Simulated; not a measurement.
This input is the reference run, SiC in the zinc blende structure (space group F-43m, No. 216), computed with PBE (PAW; 420 eV plane waves; scalar-relativistic without spin-orbit coupling), earlier PAW set:

Input:
```yaml
crystal:
  lattice:
    - [0, 2.1898628692, 2.1898628692]
    - [2.1898628692, 0, 2.1898628692]
    - [2.1898628692, 2.1898628692, 0]
  atoms:
    - { symbol: C, position: [0.75, 0.75, 0.75] }
    - { symbol: Si, position: [0, 0, 0] }
basis: { ecutwfc: 420, ecutrho_ratio: 4, xc_grid: 2, fft_grid_basis: typed }
kpoints: { mp_grid: { grid: [13, 13, 13] } }
hamiltonian:
  xc: pbe
  dispersion: none
  pseudopotentials: { paw: { folder: ./paw }, kind: paw }
scf: { occupations: { method: fermi_dirac, width: 0.05 }, convergence: { dr2_threshold: 0.0000000002 } }
output: { forces: true, stress: true }
checkpoint: { write: state.ck, write_every: 1000 }
```

Problem. Write the input for this change: uniaxial stress, 8 GPa tension along x, with the cell and atoms free to relax against it.

Solution. 
Input:
```yaml
crystal:
  lattice:
    - [0, 2.1898628692, 2.1898628692]
    - [2.1898628692, 0, 2.1898628692]
    - [2.1898628692, 2.1898628692, 0]
  atoms:
    - { symbol: C, position: [0.75, 0.75, 0.75] }
    - { symbol: Si, position: [0, 0, 0] }
basis: { ecutwfc: 420, ecutrho_ratio: 4, xc_grid: 2, fft_grid_basis: typed }
kpoints: { mp_grid: { grid: [13, 13, 13] } }
hamiltonian:
  xc: pbe
  dispersion: none
  pseudopotentials: { paw: { folder: ./paw }, kind: paw }
scf: { occupations: { method: fermi_dirac, width: 0.05 } }
relax: { f_tol: 0.005, max_steps: 50, cell: { stress_tol: 0.01, sigma_target: [-8, 0, 0, 0, 0, 0] } }
output: { forces: true, stress: true }
checkpoint: { write: state.ck, write_every: 1000 }
```
This is the input that was run.

Load acts through the strain it causes; cell and atoms are relaxed under it. sigma_target is in GPa, compression positive, in the order xx, yy, zz, yz, xz, xy. Beyond what the load breaks, stability against distortions was not tested.
